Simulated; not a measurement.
S_N (wurtzite GaN host)

Method: PBE, PAW (plane waves to 420 eV). A 3×2×2 supercell of 96 sites was used; the energies come from a 2×2×2 shifted sampling of its zone. Site at the start: the N site. Finite-size correction: monopole term and site-potential alignment. Dielectric constants: PBE linear response of the host. Host gap at this level: 1.71 eV. A cell of this size leaves errors of a few tenths of an eV. The semilocal functional narrows the gap, so deep levels can fall outside it. Spin–orbit coupling is left out. Each state is the lowest found from its start.

Formation energies E_f are given with the Fermi level at the valence-band maximum. Chemical conditions: Ga-rich (Δμ(N) = -0.88 eV, Δμ(S) = -1.33 eV, bounded by GaS (P6_3/mmc); only phases computed here count, gases as isolated molecules at 0 K); N-rich (Δμ(N) = 0.00 eV, Δμ(S) = -0.54 eV, bounded by Ga2S3 (Cc); only phases computed here count, gases as isolated molecules at 0 K). Reference phases: N: N2 molecule in a box, S: S8 molecule in a box.

```tsv
charge	moment (μB)	largest move off a lattice site (Å)	image correction with alignment (eV)	E_f, Ga-rich (eV)	E_f, N-rich (eV)
+1	not spin-polarised	0.34	0.27	-0.04	0.05
0*	quenched	0.34	–	–	–
−1*	not spin-polarised	0.34	–	–	–
```

* At this level the carrier isn't localised at the defect: at charge 0 electrons occupy the conduction band; at charge −1 electrons occupy the conduction band. Such a state is shallow or no state of the defect, and this cell gives it no level.

Starting moments that weren't kept: charge 0 began with 1 μB and ended with 0.0.

Only one start was run for each charge, so lower-lying distortions aren't ruled out.

Flagged in the runs: a doubtful potential alignment, a host whose relaxation on this sampling wasn't shown to rest, a strain field that reaches the edge of the cell.
